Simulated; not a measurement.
Most stable of the computed structures of the (111)B surface of zinc-blende GaAs (As plane on top) against the chemical potentials. Δμ(H) counts from half an H2 molecule at 0 K; Δμ(Ga) runs from -0.70 eV (As-rich) to 0 (Ga-rich), a span set by the bulk's formation energy. Candidates: 2x2 with 3 H on 4 top atoms; 2x2 As adatom at T4; As trimer, 2x2; 2x2 Ga adatom at H3; H on every top atom; 2x2 cell from a buckled start; 2x2 with 2 H on 4 top atoms; ideal As-terminated 1x1; 2x2 with 1 H on 4 top atoms; 2x2 Ga adatom at T1; Ga trimer, 2x2; 2x2 As adatom at T1; 2x2 As vacancy; 2x2 As adatom at H3; 2x2 Ga adatom at T4. Reservoirs: Ga: alpha gallium, As: rhombohedral As. These are constructed structures in small cells; real faces may alloy, dewet or reconstruct in larger ones, and not all known structures of the face are among them. Slabs of about 14 Å, Fermi-Dirac smearing of 0.025 eV. Bottom of the slabs: H caps. Relaxed from the named starts with such symmetry as they have, on meshes of like density; energies extrapolated to zero smearing; spin polarisation tried for only some of the candidates, among them 1 H on 4 top atoms, the adatoms at T1 and the As vacancy; no spin-orbit coupling, no U.

Level of theory: PBE (plane waves to 420 eV, PAW).

| Δμ(H) (eV) | Δμ(Ga) = -0.70 eV | Δμ(Ga) = -0.53 eV | Δμ(Ga) = -0.35 eV | Δμ(Ga) = -0.18 eV | Δμ(Ga) = 0.00 eV |
|---|---|---|---|---|---|
| -2.0 | As trimer, 2x2 | As trimer, 2x2 | As trimer, 2x2 | 2x2 Ga adatom at H3 | 2x2 Ga adatom at H3 |
| -1.5 | As trimer, 2x2 | As trimer, 2x2 | As trimer, 2x2 | 2x2 Ga adatom at H3 | 2x2 Ga adatom at H3 |
| -1.0 | (withheld) | As trimer, 2x2 | As trimer, 2x2 | 2x2 Ga adatom at H3 | 2x2 Ga adatom at H3 |
| -0.5 | (withheld) | As trimer, 2x2 | As trimer, 2x2 | 2x2 Ga adatom at H3 | 2x2 Ga adatom at H3 |
| 0.0 | 2x2 with 3 H on 4 top atoms | 2x2 with 3 H on 4 top atoms | 2x2 with 3 H on 4 top atoms | (withheld) | 2x2 with 3 H on 4 top atoms |

Problem. What belongs in the gaps?

Solution. 
- -1.0, Δμ(Ga) = -0.70 eV: As trimer, 2x2
- -0.5, Δμ(Ga) = -0.70 eV: As trimer, 2x2
- 0.0, Δμ(Ga) = -0.18 eV: 2x2 with 3 H on 4 top atoms
